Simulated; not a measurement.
# GaN, thickness series

Start from GaN in the rock salt structure (space group Fm-3m, No. 225; a = 4.2195 Å). Axes: x, y, z lie along the cube axes.

Free-standing slabs (2 atom(s) a layer) normal to the z axis with 15 Å of vacuum; in-plane cell held at bulk.

Level of theory: PBEsol, PAW, 420 eV (scalar-relativistic without spin-orbit coupling).

Notes on the quantities. excess energy per area of both faces: slab less bulk energy over the cell's area: twice a surface energy; uncertain by up to 0.3 J/m²; layer's space group: with vacuum.

| variant | excess energy per area of both faces | band gap | shortest interatomic distance | layer's space group | thickness between the outermost nuclei |
|---|---|---|---|---|---|
| base | – | 0.54 eV | 2.110 Å | – | – |
| 1 layer | – | zero | 2.110 Å | P4/mmm (No. 123) | – |
| 2 layers | 2.05 J/m² | 0.83 eV | 2.072 Å | P4/nmm (No. 129) | 2.15 Å |
| 3 layers | 2.1 J/m² | zero | 2.067 Å | P4/mmm (No. 123) | 4.23 Å |
| 4 layers | 2.11 J/m² | 0.33 eV | 2.066 Å | P4/nmm (No. 129) | 6.34 Å |
| 5 layers | 2.1 J/m² | zero | 2.066 Å | P4/mmm (No. 123) | 8.46 Å |
| 6 layers | 2.11 J/m² | 0.19 eV | 2.065 Å | P4/nmm (No. 129) | 10.56 Å |
| 7 layers | 2.1 J/m² | zero | 2.066 Å | P4/mmm (No. 123) | 12.67 Å |

Slab and bulk use different k-meshes, which limits the precision of the excess energy. No phonon test of stability was made. The final runs are not spin-polarised. This is not the structure that GaN has at room temperature and ambient pressure. A zero or small gap of GaN can be the functional's error rather than a property of the material.
